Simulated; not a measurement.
DFT, PBE, plane waves, the program's default PAW files: fcc Cu, atoms displaced (Cu32), 32 atoms. Basis and mesh were picked for this test and aren't claimed converged.

* **cell**: 7.23, 7.23, 7.23 Å; 90, 90, 90°
* **distance to the nearest atom**: 2.44 to 2.54 Å
* **task**: single point
* **k mesh**: 3×3×3
* **hamiltonian.xc**: pbe
* **kind of files**: paw
* **scf.occupations.method**: fermi_dirac
* **scf.occupations.width**: 0.1 eV
* **output.forces**: true
* **memory maximum (--max-ram)**: 200GiB
* **k-point pools (--kpoint-pools)**: 1
* **eigensolver slots (--slots)**: 4
* **accuracy**: medium (default)
* **basis.precision**: auto (default)
* **basis.xc_grid**: 2 (default)
* **scf.eigensolver.kind**: auto (default)
* **scf.mixing.algorithm**: auto (default)
* **scf.mixing.preconditioner**: auto (default)
* **scf.convergence.dr2_threshold**: 3.77933e-07 (default)
* **scf.lower_state_search**: light (default)
* **k-points after symmetry**: 14
* **bands at the start**: 336
* **electrons**: 608
* **plane waves at Γ**: 7249
* **cutoff (eV)**: 420
* **FFT grid**: 50×50×50
* **symmetry operations**: 1

Hardware: Arm Neoverse V2, 96 cores on 1 socket, no SMT, 1 L3 cache group; 94 cores' worth of CPU time may be used.

Run on 88 threads, it takes 7.2 s from launch to exit:

```bash
OMP_NUM_THREADS=88 DFT_TIMINGS=1 dft run --backend cpu --threads 88 --kpoint-pools 1 --slots 4 --max-ram 200GiB --events-out run.ndjson --runs-dir run.runs --progress --plain run.yaml
```

From its output:

```
precision: basis.precision auto
Crystal: 32 atoms, lattice volume = 377.933 Å³
Basis set: ecut = 420 eV, 7249 PW (Γ), exchange–correlation on 100×100×100 points (8 copies of the dense FFT grid, shifted against one another)
Bands: 336, of which v1, the nominal top of the filled ones, is band 304 counted from 1 (303 counted from 0)
Symmetry: 1 space group operations
k-points: 14 of 27 (time reversal used)
Initial density: superposition of atomic densities (neutral atoms: chi_scale 0, normalization atom), corrected by the library's trained network
Initial wavefunctions: pseudopotential atomic-orbital guess
Eigensolver: davidson (4 slots)
Real-arithmetic eigensolve: used at k-points that are their own negatives
Memory: 7.96 GiB modelled of 181.82 GiB budget (scf loop, 4 %)
Memory: 3.41 GiB modelled of 181.82 GiB budget (cold-start seed, 2 %)
Memory: 4.87 GiB modelled of 181.82 GiB budget (energy derivatives, 3 %)
all-band conjugate gradients solve this SCF's bands
preconditioner: auto → Kerker
...
── phase timings ───────────────────────
phase                  total
diag                  6.284s
forces                0.205s
density               0.195s
complement_search     0.147s
potential             0.036s
mixing                0.020s
energy                0.003s
fermi                 0.002s
xc_out                0.002s
energy_assemble       0.002s
paw_out               0.001s
hubbard               0.000s
work_function         0.000s
efg                   0.000s
charged_cell          0.000s
Σ                     6.899s
```

Each time is the median wall time of two to five repeats, run one at a time on the otherwise empty machine; start-up is included. Processes are pinned to neighbouring cores unless said otherwise. Build: release build for Arm (Neoverse V2), one process with threads. Other compilers and libraries give other times. Scratch files lie in a memory file system.

Read the timing block: which change would cut the largest part, on the same cores and with the result kept within 1.0 meV/atom in energy, 10 meV/Å in forces (largest component)?

The largest part is band solves (diag), 87 % of the time from launch to exit. The iterations made 67024 applications of H to a band, on 14 k-points in 4 slots. One change that relieves it (others may too): going from --kpoint-pools 1, --slots 4 to --kpoint-pools auto (default), --slots auto (default), the fastest of the measured ones that keep the result: 7.2 s to 5.2 s (1.4× as fast). The largest move is in band solves (diag): 6.3 s to 4.4 s. The band solves carry the change: the iterations make 67024 against 67024 applications of H to a band, at 0.094 against 0.065 ms of diag time each. What the program resolved moves too: eigensolver slots from 4 to 14. These two results differ by: energy equal as printed, forces (largest component) equal as printed. Others tried: --kpoint-pools 1, --slots 12 (5.8 s); --kpoint-pools 1, --slots 1 (10 s).

Keys are those of the program.
